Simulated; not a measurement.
# A computed series for MgO: element substitutions

Base system: MgO in the wurtzite structure (space group P6_3mc, No. 186; a = 3.3027 Å, c = 5.0209 Å; a cell from a computed database, its experimental status unchecked).

Each row replaces one element on all its sites; cell and atoms are relaxed.

Method: PBEsol, without spin-orbit coupling.

```csv
case,band gap,shortest interatomic distance,density,space group
base,3.36 eV,1.976 Å,2.82 g/cm³,P6_3mc (No. 186)
Mg → Al,zero,1.928 Å,3.16 g/cm³,P6_3mc (No. 186)
Mg → Ca,…,2.284 Å,…,P6_3/mmc (No. 194)
O → Se,2.52 eV,2.569 Å,3.28 g/cm³,P6_3mc (No. 186)
```

Question: What belongs in the blanks?

Answer: 
- Mg → Ca, band gap: 3.14 eV
- Mg → Ca, density: 2.90 g/cm³

Whether these cells are dynamically stable was not tested. As relaxed here, AlO is a hypothetical phase, not in the database extracts checked. For CaO and MgSe in this form, whether it has been made was not checked. All final runs are without spin polarisation. CaO left the wurtzite structure on relaxing: it flattened into a hexagonal form (P6_3/mmc) in which each atom has five neighbours. AlO kept its space group but stretched markedly along c. This is not the structure that MgO has at room temperature and ambient pressure. This is not the structure that CaO has at room temperature and ambient pressure. This is not the structure that MgSe has at room temperature and ambient pressure.
